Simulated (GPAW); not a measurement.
GPAW run on MgH2 (P4_2/mnm, 6 atoms in the cell): self-consistent single point.

Computed with vdW-DF-cx, GPAW PAW datasets PBE (gpaw-data 1.0.1) (plane waves; GPAW).

```xyz
6
Lattice="4.4883 0.0000 0.0000 0.0000 4.4883 0.0000 0.0000 0.0000 3.0003" Properties=species:S:1:pos:R:3 pbc="T T T"
Mg     2.2442     2.2442     1.5002
Mg     0.0000     0.0000     0.0000
H      3.1219     3.1219     0.0000
H      1.3664     1.3664     0.0000
H      3.6105     0.8778     1.5002
H      0.8778     3.6105     1.5002
```

Reference input (self-consistent single point, DFT PBE, plane waves, GPAW PAW datasets PBE (gpaw-data 1.0.1)): mode = pw; ecut = 850 eV; xc = PBE; kpts = 5 5 7; mesh shift (steps) = 0 0 0; occupations.name = fixed-uniform; nbands = -4; convergence.density = 1e-05 e/electron; convergence.bands = -2; symmetry.symmorphic = false; symmetry.tolerance = 0.0005; maxiter = 150. This run's input differs from it in these lines:

```diff
@@ -17,3 +17,3 @@
 calc = GPAW(mode=PW(850),
-            xc='PBE',
+            xc={'name': 'vdW-DF-cx', 'backend': 'libvdwxc'},
             kpts=(5, 5, 7),
```

The program printed (abridged):

```
     iter     time        total  log10-change:
                         energy   eigst   dens
iter:   1 --:--:--   -10.106954   +0.88
iter:   2 --:--:--    -9.985673   +0.36  -0.93
iter:   3 --:--:--    -8.912165   -0.25  -0.95
iter:   4 --:--:--    -8.924980   -0.89  -1.90
iter:   5 --:--:--    -8.939882   -2.10  -1.96
iter:   6 --:--:--    -8.939649   -2.37  -1.84
iter:   7 --:--:--    -8.939751c  -3.23  -3.11
iter:   8 --:--:--    -8.939684c  -4.00  -2.87
iter:   9 --:--:--    -8.939603c  -4.62  -3.18
iter:  10 --:--:--    -8.939605c  -1.88  -4.11
iter:  11 --:--:--    -8.939605c  -4.09  -4.16
iter:  12 --:--:--    -8.939603c  -5.61  -4.06
iter:  13 --:--:--    -8.939600c  -6.25  -4.29
iter:  14 --:--:--    -8.939600c  -7.11  -4.37
iter:  15 --:--:--    -8.939600c  -7.75c -4.92
iter:  16 --:--:--    -8.939600c  -8.06c -5.03c
Converged after 16 iterations.

Dipole moment: (-0.000000, -0.000000, 0.000000) |e|*Ang

Energy contributions relative to reference atoms: (reference = -10949.250426)

Kinetic:        +16.118956
Potential:      -14.514577
External:        +0.000000
XC:             -10.472492
Entropy (-ST):   +0.000000
Local:           -0.071487
SIC:             +0.000000
--------------------------
Free energy:     -8.939600
Extrapolated:    -8.939600

Non-local vdW-DF-cx correlation energy: 0.984557
Semilocal GGA_X_LV_RPW86+LDA_C_PW energy: -80.458736
(Not including atomic contributions)
Showing only first 2 kpts
 Kpt  Band  Eigenvalues  Occupancy
  0    10     -1.17815    2.00000
  0    11     -0.10763    2.00000
  0    12      4.95374    0.00000
  0    13      5.51082    0.00000

  1    10     -0.97619    2.00000
  1    11     -0.12980    2.00000
   [... lines left out ...]
Fermi level: 2.27209
Gap: 4.052 eV
Direct gap: 4.871 eV
   [... lines left out ...]
  0 Mg   -0.00000    0.00000    0.00000
  1 Mg    0.00000    0.00000    0.00000
  2 H     0.01468    0.01468    0.00000
  3 H    -0.01468   -0.01468    0.00000
  4 H    -0.01468    0.01468    0.00000
  5 H     0.01468   -0.01468    0.00000

Stress tensor:
    -0.006673    -0.000000     0.000000
    -0.000000    -0.006673     0.000000
     0.000000     0.000000    -0.012894
Stress (GPa, Voigt): [-1.0691 -1.0691 -2.0658  0.      0.     -0.    ]
```

The run converged in 16 iterations. GPAW prints stress with tension positive. Against the reference run the pressure goes from 0.80 to 1.40 GPa, the largest force goes from 0.005 to 0.021 eV/Å and the gap on the mesh goes from 3.977 to 4.052 eV.

The starting cell comes from a database of computed structures (which also holds hypothetical and non-ambient phases and stackings), without a prior relaxation at this level. Its lattice was rescaled by a random factor within 2.5 % of one.
